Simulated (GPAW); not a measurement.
A user runs GPAW on CsCdO₃ (Pm-3m, 5 atoms in the cell) and asks whether the run is sound. The aim is a self-consistent single point with DFT PBEsol, plane waves, GPAW PAW datasets PBEsol (made by gpaw-setup).

Cell that was meant: a = 4.5410 Å, b = 4.5410 Å, c = 4.5410 Å, α = 90.00°, β = 90.00°, γ = 90.00°.

Part of the input:

```python

calc = GPAW(mode=PW(950),
            xc='PBEsol',
            occupations={'name': 'methfessel-paxton', 'width': 0.1, 'order': 0},
            nbands=-9,
            convergence={'forces': 0.001},
            symmetry={'symmorphic': False, 'tolerance': 0.0005},
```

Output (repeated stretches shortened):

```
Input parameters:
  convergence: {forces: 0.001}
  maxiter: 150
  mode: {ecut: 950.0,
         name: pw}
  nbands: -9
   [... lines left out ...]
   4 O      2.270510    0.000000    2.270510    ( 0.0000,  0.0000,  0.0000)

Unit cell:
           periodic     x           y           z      points  spacing
  1. axis:    yes    4.541020    0.000000    0.000000    35     0.1297
  2. axis:    yes    0.000000    4.541020    0.000000    35     0.1297
  3. axis:    yes    0.000000    0.000000    4.541020    35     0.1297

  Lengths:   4.541020   4.541020   4.541020
  Angles:   90.000000  90.000000  90.000000

Effective grid spacing dv^(1/3) = 0.1297
     iter     time        total  log10-change:
                         energy   eigst   dens  force
iter:   1 --:--:--   -18.591390
iter:   2 --:--:--   -18.124670   -1.58  -1.11
iter:   3 --:--:--   -17.024814   -1.46  -1.17
iter:   4 --:--:--   -17.195010   -1.14  -1.38
iter:   5 --:--:--   -17.110207   -2.50  -1.46
iter:   6 --:--:--   -16.867054   -1.78  -1.69
iter:   7 --:--:--   -16.854567   -3.05  -2.34
iter:   8 --:--:--   -16.852927c  -2.95  -2.49
iter:   9 --:--:--   -16.852136c  -4.48  -3.02
iter:  10 --:--:--   -16.851421c  -3.71  -3.08
iter:  11 --:--:--   -16.851294c  -5.49  -3.49
iter:  12 --:--:--   -16.851259c  -5.70  -3.71
iter:  13 --:--:--   -16.851443c  -4.73  -3.72
iter:  14 --:--:--   -16.851249c  -4.85  -3.47
iter:  15 --:--:--   -16.851252c  -5.81  -3.85
iter:  16 --:--:--   -16.851276c  -5.25  -3.90
iter:  17 --:--:--   -16.851254c  -5.38  -3.65
iter:  18 --:--:--   -16.851254c  -6.97  -4.07c
iter:  19 --:--:--   -16.851249c  -5.76  -4.12c
iter:  20 --:--:--   -16.851246c  -6.64  -4.22c
iter:  21 --:--:--   -16.851246c  -8.12c -4.82c
iter:  22 --:--:--   -16.851246c  -8.64c -4.89c -21.69c
Converged after 22 iterations.

Dipole moment: (-0.000000, -0.000000, -0.000000) |e|*Ang

Energy contributions relative to reference atoms: (reference = -369919.280611)

Kinetic:        +29.278827
Potential:      -24.040679
External:        +0.000000
XC:             -22.625158
Entropy (-ST):   -0.169257
Local:           +0.620392
SIC:             +0.000000
--------------------------
Free energy:    -16.935874
Extrapolated:   -16.851246

 Band  Eigenvalues  Occupancy
   [... 25 lines left out ...]

Fermi level: 2.86426

Gap: 3.548 eV
Transition (v -> c):
  (s=0, k=0, n=20, [0.00, 0.00, 0.00]) -> (s=0, k=0, n=21, [0.00, 0.00, 0.00])
No difference between direct/indirect transitions
Energy (eV): -16.851246

Forces in eV/Ang:
  0 Cs    0.00000    0.00000   -0.00000
  1 Cd    0.00000    0.00000    0.00000
  2 O     0.00000   -0.00000    0.00000
  3 O    -0.00000    0.00000    0.00000
  4 O    -0.00000   -0.00000    0.00000

Stress tensor:
     0.009999    -0.000000     0.000000
    -0.000000     0.009999     0.000000
     0.000000     0.000000     0.009999
Stress (GPa, Voigt): [ 1.602  1.602  1.602  0.     0.    -0.   ]
```

**Question.** Can these results be used? Check the input.

**Answer.** The run is not sound. The fault is a single k-point for a small metallic cell. One k-point cannot sample the Fermi surface of a small cell. To fix it, use a converged k-point mesh. The run converged in 22 iterations without an error; against the sound input the free energy rises by 514 meV/atom.

The sound input it was made from differs as follows (other fixes are possible):
```diff
+            kpts=(7, 7, 7),
```

With that input, the run converged in 19 iterations: free energy E − TS (from the program's reference atoms) -19.5052 eV; Fermi level (on the code's own zero) 2.39 eV (DFT PBEsol, plane waves, GPAW PAW datasets PBEsol (made by gpaw-setup)).

On the sound input: the starting cell comes from a database of computed structures (which also holds hypothetical and non-ambient phases and stackings), without a prior relaxation at this level. Both runs are spin-paired, though the cell has an odd number of electrons; a magnetic state was not tried and may lie lower. The log's line on a gap gives a spacing of levels on this mesh, which the program prints for metals too.
